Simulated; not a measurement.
Consider this model of amorphous Zr40O78.

```yaml
crystal:
  lattice:
    - [11.23342, 0.00000, 0.00000]
    - [0.00000, 11.23342, 0.00000]
    - [0.00000, 0.00000, 11.23342]
  atoms:
    - { symbol: Zr, position: [0.18029, 0.60054, 0.55997] }
    - { symbol: Zr, position: [0.94692, 0.42734, 0.57862] }
    - { symbol: Zr, position: [0.78083, 0.47247, 0.10585] }
    - { symbol: Zr, position: [0.53964, 0.04714, 0.53212] }
    - { symbol: Zr, position: [0.48145, 0.42582, 0.00430] }
    - { symbol: Zr, position: [0.74370, 0.73522, 0.57377] }
    - { symbol: Zr, position: [0.47750, 0.54799, 0.65564] }
    - { symbol: Zr, position: [0.05019, 0.15933, 0.63214] }
    - { symbol: Zr, position: [0.72954, 0.88995, 0.30699] }
    - { symbol: Zr, position: [0.19885, 0.38384, 0.79929] }
    - { symbol: Zr, position: [0.27601, 0.04189, 0.37263] }
    - { symbol: Zr, position: [0.93249, 0.23281, 0.89078] }
    - { symbol: Zr, position: [0.49701, 0.71609, 0.10198] }
    - { symbol: Zr, position: [0.20596, 0.82780, 0.20822] }
    - { symbol: Zr, position: [0.33388, 0.27578, 0.56281] }
    - { symbol: Zr, position: [0.70288, 0.47283, 0.42818] }
    - { symbol: Zr, position: [0.78526, 0.04500, 0.69698] }
    - { symbol: Zr, position: [0.55091, 0.87639, 0.77931] }
    - { symbol: Zr, position: [0.18842, 0.53278, 0.08384] }
    - { symbol: Zr, position: [0.72927, 0.91328, 0.01808] }
    - { symbol: Zr, position: [0.22273, 0.72596, 0.86477] }
    - { symbol: Zr, position: [0.53489, 0.27445, 0.28837] }
    - { symbol: Zr, position: [0.68187, 0.31460, 0.72040] }
    - { symbol: Zr, position: [0.09955, 0.30523, 0.35166] }
    - { symbol: Zr, position: [0.93509, 0.54017, 0.82253] }
    - { symbol: Zr, position: [0.42611, 0.14848, 0.87013] }
    - { symbol: Zr, position: [0.27763, 0.92321, 0.66978] }
    - { symbol: Zr, position: [0.45694, 0.01109, 0.16074] }
    - { symbol: Zr, position: [0.01024, 0.06726, 0.18814] }
    - { symbol: Zr, position: [0.67047, 0.61882, 0.86666] }
    - { symbol: Zr, position: [0.44736, 0.78600, 0.42585] }
    - { symbol: Zr, position: [0.99407, 0.89816, 0.46341] }
    - { symbol: Zr, position: [0.96360, 0.72796, 0.06889] }
    - { symbol: Zr, position: [0.96239, 0.62802, 0.34569] }
    - { symbol: Zr, position: [0.82495, 0.16326, 0.40319] }
    - { symbol: Zr, position: [0.28337, 0.25277, 0.12598] }
    - { symbol: Zr, position: [0.94252, 0.84135, 0.79638] }
    - { symbol: Zr, position: [0.36953, 0.52103, 0.32555] }
    - { symbol: Zr, position: [0.66418, 0.19851, 0.02728] }
    - { symbol: Zr, position: [0.14822, 0.04103, 0.92484] }
    - { symbol: O, position: [0.05723, 0.48577, 0.42116] }
    - { symbol: O, position: [0.11362, 0.94688, 0.08891] }
    - { symbol: O, position: [0.95463, 0.03972, 0.78133] }
    - { symbol: O, position: [0.16446, 0.38436, 0.19350] }
    - { symbol: O, position: [0.45747, 0.23771, 0.03925] }
    - { symbol: O, position: [0.30237, 0.48653, 0.66746] }
    - { symbol: O, position: [0.61760, 0.56323, 0.04735] }
    - { symbol: O, position: [0.28141, 0.37113, 0.98004] }
    - { symbol: O, position: [0.82684, 0.31852, 0.02311] }
    - { symbol: O, position: [0.85487, 0.58376, 0.50286] }
    - { symbol: O, position: [0.60265, 0.13478, 0.19163] }
    - { symbol: O, position: [0.55639, 0.03431, 0.97596] }
    - { symbol: O, position: [0.37084, 0.84405, 0.11115] }
    - { symbol: O, position: [0.02575, 0.76432, 0.23926] }
    - { symbol: O, position: [0.85111, 0.78549, 0.40595] }
    - { symbol: O, position: [0.22227, 0.73724, 0.67302] }
    - { symbol: O, position: [0.11315, 0.19658, 0.81627] }
    - { symbol: O, position: [0.02298, 0.39642, 0.88881] }
    - { symbol: O, position: [0.10849, 0.96717, 0.32889] }
    - { symbol: O, position: [0.89457, 0.85053, 0.62187] }
    - { symbol: O, position: [0.80531, 0.79973, 0.15225] }
    - { symbol: O, position: [0.02282, 0.69622, 0.87262] }
    - { symbol: O, position: [0.05621, 0.54739, 0.68229] }
    - { symbol: O, position: [0.75566, 0.17472, 0.84070] }
    - { symbol: O, position: [0.28237, 0.84021, 0.37832] }
    - { symbol: O, position: [0.37667, 0.82161, 0.82738] }
    - { symbol: O, position: [0.38157, 0.58717, 0.04844] }
    - { symbol: O, position: [0.29724, 0.09680, 0.01782] }
    - { symbol: O, position: [0.62088, 0.59299, 0.53752] }
    - { symbol: O, position: [0.28863, 0.04282, 0.80084] }
    - { symbol: O, position: [0.53715, 0.45034, 0.36111] }
    - { symbol: O, position: [0.44315, 0.86839, 0.59501] }
    - { symbol: O, position: [0.40209, 0.39009, 0.19173] }
    - { symbol: O, position: [0.66684, 0.91975, 0.62030] }
    - { symbol: O, position: [0.96900, 0.26591, 0.48474] }
    - { symbol: O, position: [0.76807, 0.38758, 0.57096] }
    - { symbol: O, position: [0.56760, 0.29454, 0.87426] }
    - { symbol: O, position: [0.47879, 0.67487, 0.27708] }
    - { symbol: O, position: [0.90567, 0.06073, 0.54221] }
    - { symbol: O, position: [0.63165, 0.79868, 0.42736] }
    - { symbol: O, position: [0.37063, 0.62529, 0.49303] }
    - { symbol: O, position: [0.91121, 0.26356, 0.70390] }
    - { symbol: O, position: [0.52905, 0.38299, 0.63577] }
    - { symbol: O, position: [0.80325, 0.52883, 0.27825] }
    - { symbol: O, position: [0.79307, 0.06897, 0.07027] }
    - { symbol: O, position: [0.23967, 0.61840, 0.24075] }
    - { symbol: O, position: [0.34752, 0.07064, 0.55901] }
    - { symbol: O, position: [0.68425, 0.16458, 0.60406] }
    - { symbol: O, position: [0.18804, 0.18894, 0.46478] }
    - { symbol: O, position: [0.59945, 0.88369, 0.16981] }
    - { symbol: O, position: [0.73637, 0.92144, 0.82916] }
    - { symbol: O, position: [0.48154, 0.21843, 0.46250] }
    - { symbol: O, position: [0.06948, 0.72404, 0.47216] }
    - { symbol: O, position: [0.16276, 0.16123, 0.23630] }
    - { symbol: O, position: [0.68358, 0.04193, 0.40426] }
    - { symbol: O, position: [0.94653, 0.22289, 0.27117] }
    - { symbol: O, position: [0.83191, 0.60214, 0.98409] }
    - { symbol: O, position: [0.38216, 0.16113, 0.25896] }
    - { symbol: O, position: [0.28583, 0.39642, 0.42898] }
    - { symbol: O, position: [0.16078, 0.72046, 0.04617] }
    - { symbol: O, position: [0.34253, 0.26800, 0.75142] }
    - { symbol: O, position: [0.88519, 0.99985, 0.31307] }
    - { symbol: O, position: [0.12339, 0.97621, 0.58253] }
    - { symbol: O, position: [0.20462, 0.55155, 0.88555] }
    - { symbol: O, position: [0.13658, 0.32780, 0.63189] }
    - { symbol: O, position: [0.90397, 0.87148, 0.96803] }
    - { symbol: O, position: [0.75354, 0.45938, 0.81124] }
    - { symbol: O, position: [0.02796, 0.14832, 0.02180] }
    - { symbol: O, position: [0.59147, 0.70740, 0.71707] }
    - { symbol: O, position: [0.70973, 0.29525, 0.35766] }
    - { symbol: O, position: [0.12874, 0.88604, 0.82686] }
    - { symbol: O, position: [0.81588, 0.68767, 0.75819] }
    - { symbol: O, position: [0.99825, 0.55601, 0.13928] }
    - { symbol: O, position: [0.46262, 0.97167, 0.36359] }
    - { symbol: O, position: [0.62852, 0.36030, 0.12290] }
    - { symbol: O, position: [0.51703, 0.05420, 0.73703] }
    - { symbol: O, position: [0.50857, 0.52868, 0.83880] }
    - { symbol: O, position: [0.59882, 0.77847, 0.94849] }
```

Methods: PBE, scalar-relativistic without spin-orbit coupling; r2SCAN, scalar-relativistic without spin-orbit coupling; HSE06, scalar-relativistic without spin-orbit coupling. Neutral PBE cell, which sets geometry, pressure and energy: sampling: a 2×2×2 Γ-centred mesh; Fermi-Dirac width 0.02 eV; no spin polarisation. The usual formal charges leave 4 electrons over, so the level spacing at the Fermi energy parts defect or band states and needn't be the band gap. Exact exchange is cut at the faces of this 11 Å cell, which leaves hybrid gaps a finite-size error.

Preparation: random packing, a CHGNet melt and quench, and a DFT relaxation. O atoms were pushed apart during the dynamics, to hinder bonds among them. The hot cell started wider than the set density and was brought back towards it in steps. It is the lowest in DFT energy of 4 quenches. It is a model cell: composition and starting density were chosen by hand, and all elements were melted together. No dispersion term was used. Cooling ran many orders faster than in experiment, which tends to leave more defects and strain. A cell of this size samples the disorder only roughly. The volume was free in the relaxation, at fixed shape.

Task: Give the pressure, the energy against reference phases and the spacing of the highest filled and lowest empty levels.

Result: 
* **Pressure on a 2×2×2 Γ-centred mesh**: 0.04 GPa
* **Largest force and stress component on that mesh (the relaxation ran on the zone centre alone)**: 0.09 eV/Å and 1.1 GPa
* **Energy relative to monoclinic ZrO2 + Zr3O (R-3c) (lowest mix at this level among the phases computed, not always the ambient ones)**: 0.152 eV/atom
* **Level spacing at the Fermi energy on a 2×2×2 Γ-centred mesh (PBE)**: 0.40 eV
* **Level spacing at the Fermi energy at the zone centre (PBE)**: 0.44 eV
* **Level spacing at the Fermi energy at the zone centre (r2SCAN)**: 0.43 eV
* **Level spacing at the Fermi energy at the zone centre (HSE06)**: 0.88 eV
* **Distance between the nearest levels spread over more than a fifth of the atoms or a third of the atoms of their main element (six at least) (PBE, zone centre)**: 3.62 eV

Task: At PBE and the zone centre, how localised are the states just below and above the Fermi level (participation number: the atoms over which a state spreads)?

Result: The highest filled state is spread over 8.6 atoms' worth, largest on Zr2, with weights by element (charge in smoothed Voronoi cells) Zr 0.68, O 0.32. The lowest empty state is spread over 16.5 atoms' worth, largest on Zr15, with weights by element (charge in smoothed Voronoi cells) Zr 0.66, O 0.34.

At PBE the levels at the filled edge of the gap are localised (band-tail or defect states), and the nearest spread-out levels lie 3.6 eV apart at the zone centre.

Neighbours within Zr-Zr 3.41 Å, Zr-O 2.78 Å, O-O 1.58 Å count as bonded. Two cations that share two anions don't count as bonded, nor two that share one unless they lie closer than Zr-Zr 3.32 Å.

A PBE run started with 1 μB on atoms that lack a bond or may hold spare charge lost its moments; other starts weren't tried.
